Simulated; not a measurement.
Here is the system:

End structure of the (10-11) surface of Ti3Al in its 1x1 cell (cut with top plane 2 Ti, bottom plane 2 Ti), outermost plane spacing 1.12 Å in the ideal cut:

```yaml
crystal:
  lattice:
    - [5.75552, 0.00000, 0.00000]
    - [-2.87776, 6.82060, 0.00000]
    - [0.00000, 0.00000, 29.50000]
  atoms:
    - { symbol: Ti, position: [0.35557, 0.21849, 0.28562] }
    - { symbol: Ti, position: [0.86292, 0.21849, 0.28562] }
    - { symbol: Ti, position: [0.27302, 0.54604, 0.31682] }
    - { symbol: Al, position: [0.76471, 0.52943, 0.31825] }
    - { symbol: Al, position: [0.47476, 0.94953, 0.33682] }
    - { symbol: Ti, position: [0.96757, 0.93515, 0.33794] }
    - { symbol: Ti, position: [0.37675, 0.25911, 0.37536] }
    - { symbol: Ti, position: [0.88237, 0.25911, 0.37536] }
    - { symbol: Ti, position: [0.59058, 0.67812, 0.39332] }
    - { symbol: Ti, position: [0.08753, 0.67812, 0.39332] }
    - { symbol: Ti, position: [0.50004, 0.00009, 0.43263] }
    - { symbol: Al, position: [0.99718, 0.99437, 0.43293] }
    - { symbol: Al, position: [0.70302, 0.40603, 0.45134] }
    - { symbol: Ti, position: [0.20004, 0.40008, 0.45339] }
    - { symbol: Ti, position: [0.61555, 0.72374, 0.49012] }
    - { symbol: Ti, position: [0.10818, 0.72374, 0.49012] }
    - { symbol: Ti, position: [0.82371, 0.14005, 0.50988] }
    - { symbol: Ti, position: [0.31634, 0.14005, 0.50988] }
    - { symbol: Ti, position: [0.73185, 0.46370, 0.54661] }
    - { symbol: Al, position: [0.22888, 0.45775, 0.54866] }
    - { symbol: Al, position: [0.93471, 0.86942, 0.56707] }
    - { symbol: Ti, position: [0.43185, 0.86370, 0.56737] }
    - { symbol: Ti, position: [0.84436, 0.18567, 0.60668] }
    - { symbol: Ti, position: [0.34131, 0.18567, 0.60668] }
    - { symbol: Ti, position: [0.04953, 0.60467, 0.62464] }
    - { symbol: Ti, position: [0.55514, 0.60467, 0.62464] }
    - { symbol: Ti, position: [0.96432, 0.92864, 0.66206] }
    - { symbol: Al, position: [0.45713, 0.91426, 0.66318] }
    - { symbol: Al, position: [0.16718, 0.33436, 0.68175] }
    - { symbol: Ti, position: [0.65887, 0.31774, 0.68318] }
    - { symbol: Ti, position: [0.06897, 0.64529, 0.71438] }
    - { symbol: Ti, position: [0.57633, 0.64529, 0.71438] }
```

Model: 32-atom slab, Al8Ti24, 13.1 Å thick at the start, 7x6x1 mesh, Fermi-Dirac 0.1 eV, dipole correction, single point; on the structure that PBE left under its start's symmetry; no spin, no spin-orbit, no U.

Problem. What is the computed surface energy (mean of both faces) (r2SCAN, at the PBE geometry)?

Solution. 2.39 J/m²

Problem. What is the computed work function of the top face (r2SCAN, at the PBE geometry)?

Solution. 3.50 eV
